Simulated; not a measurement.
## Variants of one calculation on Co3Bi (Pm-3m, 4 atoms in the cell)

```xyz
4
Lattice="3.7588 0.0000 0.0000 0.0000 3.7588 0.0000 0.0000 0.0000 3.7588" Properties=species:S:1:pos:R:3 pbc="T T T"
Co     0.0000     1.8794     1.8794
Co     1.8794     1.8794     0.0000
Co     1.8794     0.0000     1.8794
Bi     0.0000     0.0000     0.0000
```
Moments meant for the start (each program seeds them in its own way; μB, in the order of the atoms Co Co Co Bi): 3.0 3.0 3.0 0.0.

Base run A: revPBE, default PAW files made with PBE run with an electronic-structure code, self-consistent single point.

Its settings: basis.ecutwfc = 30.9 Ry; kpoints.mp_grid.grid = 6 6 6; hamiltonian.xc = revpbe; hamiltonian.pseudopotentials = {kind: paw} (the program's default PAW files); magnetization.spin_polarized = true; scf.occupations.method = cold; scf.occupations.width = 0.02 Ry.

The starting cell was generated: these elements placed on a structure prototype, without a prior relaxation; it need not be a known phase or ordering of this composition. Its lattice was rescaled by a random factor within 2.5 % of one. The moments shrank to a small part of their start, a low-spin state that need not be the lowest. The program warned that a starting moment was not kept. In the base run, with a pressure of about 7 GPa the cell is away from its equilibrium volume at this level. The program's pressure includes its estimate of the finite-basis (Pulay) stress.

ΔF is the free energy per atom less that of run A. A dash stands where there is no value to compare (another energy zero or no entropy term, no result, no spin, no clean gap, or a mesh too coarse for one). Total energies depend on the potentials, the functional and any Hubbard or dispersion term, so they are compared only between runs that share all of them.

```tsv
run	change	ΔF (meV/atom)	pressure (GPa)	size of the net moment (μB/atom)	k-points	valence electrons
A	base	0.00	6.71	0.22	20	66
B	kpoints.mp_grid.grid: 6 6 6 → 5 5 5; kpoints.mp_grid.shift: default → 0.5 0.5 0.5	-2.1	6.70	0.22	10	66
C	scf.occupations.width: 0.02 Ry → 0.0367 Ry	12.9	10.38	0.70	20	66
D	2 x 2 x 1 supercell at the zone centre alone; kpoints.mp_grid.grid: 6 6 6 → 1 1 1	233.7	6.97	0.68	1	264
E	hamiltonian.dispersion: default → d4 [revPBE-D4]	–	-3.23	0.22	20	66
F	basis.precision: default → f64	0.00	6.71	0.22	20	66
G	scf.lower_state_search: default → standard	0.00	6.71	0.22	20	66
H	scf.mixing.algorithm: default (the program chose MSR1) → anderson	0.00	6.71	0.22	20	66
I	scf.mixing.preconditioner: default (the program chose Kerker) → kerker; scf.mixing.q_tf: default → 0.5	0.00	6.71	0.22	20	66
```

Run D against A: The free energy rises by 234 meV/atom, the pressure goes from 6.71 to 6.97 GPa and the size of the net moment goes from 0.22 to 0.68 μB/atom. The zone centre of this supercell stands for only a 2 x 2 x 1 mesh of the small cell, far too coarse for a metal, so these shifts are no property of the material. Runs C and D both end with a much larger net moment than A, so their differences from A mix the changed setting with a changed magnetic state.

Run E against A: The pressure goes from 6.71 to -3.23 GPa and the size of the net moment stays at 0.22 μB/atom.

Keys are those of the program.
